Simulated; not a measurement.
Start from ZnS in the wurtzite structure (space group P6_3mc, No. 186; a = 3.782 Å, c = 6.208 Å). Axes: x lies along a and z along c of the hexagonal cell.

Computed with DFT with PBEsol, PAW potentials and a 420 eV plane-wave cutoff, scalar-relativistic without spin-orbit coupling.

Before the change:

| Quantity | Result |
|---|---|
| Electron mass | 0.16 mₑ along c, 0.18 mₑ across (at Γ) |
| Shortest interatomic distance | 2.319 Å |

It is then changed as follows: uniaxial strain ε_xx = +1.80 %, all other strain components held at zero, atoms relaxed at fixed cell.

### Question
What happens to the electron mass and shortest interatomic distance?

### Answer
The electron mass becomes 0.16 mₑ along z, 0.17 mₑ across (at Γ) (base: 0.16 mₑ along c, 0.18 mₑ across (at Γ)); the shortest interatomic distance increases by 0.011 Å to 2.330 Å.

The levels and masses belong to the bands next to the band gap. Masses are band curvatures over ±0.01 Å⁻¹ around the edge. No phonon test of stability was made.
